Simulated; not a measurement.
Here is the system:

```
CELL_PARAMETERS angstrom
      0.00000     2.09527     2.09527
      2.09527     0.00000     2.09527
      2.09527     2.09527     0.00000
ATOMIC_POSITIONS crystal
  O  0.00000 0.00000 0.00000
  Ni 0.50000 0.50000 0.50000
```

Spin-polarised, with starting moments of sign O+ Ni+.

The values are results of an electronic-structure code, r2SCAN, PAW, cutoff 500 eV, no spin-orbit coupling, earlier PAW set, not measurements. Settings: 13×13×13 k-points, 0.05 eV Fermi–Dirac smearing.

Question: Predict the largest site moment.

Answer: 1.67 μB.

Question: What space group does the calculation give?

Answer: Fm-3m (No. 225).

Stability against distortions was not tested. No Hubbard U is applied and the magnetic state is the run's own (NiO ferromagnetic); other magnetic orders, which need larger cells, were not tried and can change the gap. The cell was made from CdO by this change: Cd → Ni. In its common phase, real NiO is an antiferromagnetic insulator at low temperature.
